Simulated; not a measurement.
Cost and result by functional for the surface energy of the (110) surface of rock-salt CdO in its 1x1 cell (cut with top plane Cd + O, bottom plane Cd + O), outermost plane spacing 1.69 Å in the ideal cut, in the program (plane waves, PAW). Single points on the PBE structure, on one kind of machine; costs are rough ratios of the slab run's core time (references not counted) to the cheapest single point. r2SCAN's cost holds its higher cutoff (500 against 420 eV). Differences are taken against r2SCAN for comparison alone: no measured value is at hand, so the table doesn't rank accuracy.

Slab: 16 atoms, Cd8O8, 11.8 Å thick at the start; k 8x6x1, smearing 0.025 eV, dipole-corrected; all atoms relaxed; symmetry of the start imposed; no spin (none is expected on a stoichiometric, nonpolar face of a closed-shell oxide), no spin-orbit, no U. The slab shows no gap on its mesh, as PBE closes the gap of CdO, which is a semiconductor in reality. These notes are the PBE run's.

| functional | relative cost | surface energy (J/m²) | less r2SCAN (J/m²) |
|---|---|---|---|
| PBEsol | 1 | 1.36 | -0.13 |
| RPBE | 1 | 0.96 | -0.53 |
| LDA | 1 | 1.53 | 0.04 |
| r2SCAN | 2 | 1.49 | 0.00 |
| PBE (the relaxed run's value) | – | 1.16 | -0.33 |

The values span 0.57 J/m², while the single points' costs differ by a factor of roughly 2. Differences are of unrounded values.

The program is an electronic-structure code.
